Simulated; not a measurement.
A structure of MoSe2 on MoSe2 (MoSe2 trigonal-prismatic (1H); facing atoms over hollows or bridges) off equilibrium:

```xyz
6
Lattice="3.2823 0.0000 0.0000 -1.6411 2.8425 0.0000 0.0000 0.0000 27.9800" Properties=species:S:1:pos:R:3 pbc="T T T"
Se     1.6411     0.9475     9.0000
Mo     0.0000     1.8950    10.6700
Se     1.6411     0.9475    12.3400
Se     1.6411     0.0000    15.6400
Mo     1.6411     1.8950    17.3100
Se     1.6411     0.0000    18.9800
```

All values below come from PBE+D3(BJ) (plane waves to 420 eV, PAW). Spin–orbit coupling is left out; the runs are not spin-polarised. Its k-point mesh 12×12×1, Fermi–Dirac width 0.01 eV. A dipole correction is on.

What forces act on the atoms (eV/Å, in the order given)?


```
atom     Fx      Fy      Fz
----  -----  ------  ------
Se1   0.000  -0.004  -0.071
Mo2   0.000   0.035   0.007
Se3   0.000   0.071   0.018
Se4   0.000  -0.071  -0.018
Mo5   0.000  -0.035  -0.007
Se6   0.000   0.004   0.071
```
